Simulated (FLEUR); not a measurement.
## Equation of state of AlB2-type TiB2 (space group 191): energy against volume (FLEUR, LDA)

```
TiB2
1.0
    2.91215     0.00000     0.00000
   -1.45608     2.52200     0.00000
    0.00000     0.00000     3.10438
Ti B
1 2
Direct
  0.00000   0.00000   0.00000
  0.66667   0.33333   0.50000
  0.33333   0.66667   0.50000
```

Computed with FLEUR with LDA (Vosko-Wilk-Nusair), all-electron FLAPW (FLEUR), scalar-relativistic valence. Settings: Kmax = 4.67 1/bohr; GmaxXC = 18.7 1/bohr; xcFunctional = vwn; jspins = 1; l_soc = F; mode = hist; fermiSmearingEnergy = 0.00183747 Htr; mesh (inpgen div1-3) = 23 23 18; inpgen gamma flag = true; Gmax = 18.7 1/bohr; numbands = 0; maxIterBroyd = 15; imix = Anderson; alpha = 0.05; precondParam = 0; minDistance = 1e-05 me/bohr^3. The cell above is the first row's. The rows scale it uniformly. In all rows fractional positions and the k mesh are held. E is the free energy at the stated smearing, counted from the lowest row.

| V (Å^3/atom) | E (meV/atom) |
|---|---|
| 7.600 | ? |
| 7.765 | 20.26 |
| 7.930 | 6.91 |
| 8.096 | 0.38 |
| 8.261 | 0.00 |
| 8.426 | 5.21 |
| 8.591 | 15.50 |
| 8.756 | 30.39 |
| 8.922 | 49.45 |

Fit E of the 8 rows that show it with the third-order Birch-Murnaghan form, a cubic in V^(-2/3). With u = V^(-2/3) - 0.243, the rows have u = 0.012019, 0.008469, 0.005020, 0.001706, -0.001499, -0.004601, -0.007606, -0.010534. Least squares gives E = 2.108 - 1685.43·u + 266371·u² - 39144·u³. Residuals (row less fit): -0.002, -0.005, 0.025, -0.008, -0.023, -0.005, 0.036, -0.016; standard error 0.026 (degrees of freedom: 4). Its minimum lies at u = 0.003166, so V0 = (0.246166)^(-3/2) = 8.188. There d²E/du² = 532000 and d³E/du³ = -234900, so B0 = (4/9) × 8.188^(-7/3) × 532000 × 0.160218 = 280 GPa (the last factor turns the table's units into GPa), and B0' = 4 + (2/3) × 0.246166 × (-234900)/532000 = 3.9.

Q: Estimate the missing E (V = 7.600); what did the run itself give?

A: u = 0.015697, so E = 2.108 - 1685.43 × 0.015697 + 266371 × 0.015697² - 39144 × 0.015697³ = 41.133 meV/atom. The calculation gives 41.12 meV/atom, 0.013 meV/atom below the prediction (under 0.05 % of the range of E in the table). The row lies outside the fitted rows, so this is an extrapolation. From the scatter of the fitted rows alone, a prediction at this place has a standard error of 0.078 meV/atom, so the miss is 0.2 times that.

Carrying the step between the two nearest rows on in a straight line would have given 33.61, off by 7.51; series whose last step already gives the withheld value aren't shown. The scan was laid around a cell of about the measured size, scaled by a guess for this functional; axis ratios and inner coordinates come from that cell. The runs keep the symmetry of the cell, so they don't test it for distortions. Spin polarisation is off. Values depend on the basis (sphere radii, cutoffs, local orbitals), which need not be converged. The shape of the cell and the inner coordinates aren't relaxed, so V0 and B0 belong to this uniform scaling; a relaxed crystal lies no higher in energy and is usually softer. Cutoffs and mesh are single choices, not tested for convergence of this quantity. Series with a scatter that would blur these digits, or in which a gap closes, are not shown. Nor are scans whose minimum lies at an end fitted in this form.
